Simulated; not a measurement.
Response to strain in InHO2

Take InHO$_{2}$ (space group Pnnm, No. 58; a cell from a computed database, its experimental status unchecked) as the base.

```yaml
crystal:
  lattice:
    - [4.52130, 0.00000, 0.00000]
    - [0.00000, 5.28244, 0.00000]
    - [0.00000, 0.00000, 3.28735]
  atoms:
    - { symbol: In, position: [0.50000, 0.50000, 0.50000] }
    - { symbol: In, position: [0.00000, 0.00000, 0.00000] }
    - { symbol: H, position: [0.50000, 0.00000, 0.50000] }
    - { symbol: H, position: [0.00000, 0.50000, 0.00000] }
    - { symbol: O, position: [0.27900, 0.86895, 0.50000] }
    - { symbol: O, position: [0.72100, 0.13105, 0.50000] }
    - { symbol: O, position: [0.77900, 0.63105, 0.00000] }
    - { symbol: O, position: [0.22100, 0.36895, 0.00000] }
```

Cartesian axes are those of the cell as printed.

Strains are applied to the cell and any free atomic positions relax; under biaxial strain the out-of-plane vector relaxes too.

Method: PBEsol, spin-orbit coupling left out.

Computed cases, in order: biaxial strain −3.23 %, plane normal [001], relaxed out of plane; biaxial strain −2.91 %, plane normal [001], relaxed out of plane; biaxial strain −2.04 %, plane normal [001], relaxed out of plane; the unstrained base; biaxial strain +1.89 %, plane normal [001], relaxed out of plane.

Q: Between which two neighbouring cases does the gap turn between direct and indirect?

A: Between biaxial strain −2.04 %, plane normal [001], relaxed out of plane (2.11 eV, indirect, k = (0.286, 0, 0.400) in the run's primitive reciprocal basis → Γ) and the unstrained base (1.98 eV, direct at Γ). The whole series: biaxial strain −3.23 %, plane normal [001], relaxed out of plane: 2.13 eV, indirect, k = (0.286, 0, 0.400) in the run's primitive reciprocal basis → Γ; biaxial strain −2.91 %, plane normal [001], relaxed out of plane: 2.13 eV, indirect, k = (0.286, 0, 0.400) in the run's primitive reciprocal basis → Γ; biaxial strain −2.04 %, plane normal [001], relaxed out of plane: 2.11 eV, indirect, k = (0.286, 0, 0.400) in the run's primitive reciprocal basis → Γ; the unstrained base: 1.98 eV, direct at Γ; biaxial strain +1.89 %, plane normal [001], relaxed out of plane: 1.78 eV, direct at Γ.

Stability against distortions was not tested.
